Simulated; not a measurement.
# Hypothetical P6_3/mmc SiS2: stacking variants

Consider SiS2 in the 2H-MoS2 type structure (space group P6_3/mmc, No. 194; a = 3.224 Å, c = 12.153 Å; a hypothetical phase, not in the database extracts checked; layered, stacked along the Cartesian z axis).

Each stacking is fully relaxed; a/√3 is a third of the long diagonal of a hexagonal layer's cell, and shifts in brackets are in units of the in-plane vectors.

The values are results of an electronic-structure code, r2SCAN+rVV10, PAW, cutoff 500 eV, without spin-orbit coupling, not measurements.

Notes on the quantities. energy relative to the base: σ→0; to 0.01 eV only: unlike meshes or grids; gap character: in this cell's own zone, which can be folded.

```tsv
case	band gap	volume per atom	energy relative to the base	gap character
base	zero	18.23 Å³	0.00 eV/atom	absent
two layers a cell, second shifted by a/√3 one way, start P-6m2	0.16 eV	18.17 Å³	0.00 eV/atom	indirect, Γ → M
one layer a cell, next layer shifted by a/√3 one way, start R3m	0.33 eV	18.06 Å³	0.00 eV/atom	indirect, T → k = (0.176, 0.176, -0.353) in the run's primitive reciprocal basis
two layers a cell, second turned by 180° and shifted by a/√3 the other way, start P6_3/mmc	0.37 eV	18.14 Å³	0.00 eV/atom	indirect, Γ → M
two layers a cell, second turned by 180° and shifted by a/√3 one way, start P6_3/mmc	0.24 eV	20.26 Å³	+0.02 eV/atom	indirect, Γ → M
one layer a cell, next layer not shifted, start P-6m2	0.22 eV	20.26 Å³	+0.02 eV/atom	indirect, Γ → M
```

Whether these cells are dynamically stable was not tested. The final runs are not spin-polarised. Gaps under 0.05 eV, about the width of the smearing, are given as zero. A zero or small gap of SiS2 can be the functional's error rather than a property of the material. k-point labels follow each cell's own Brillouin zone.
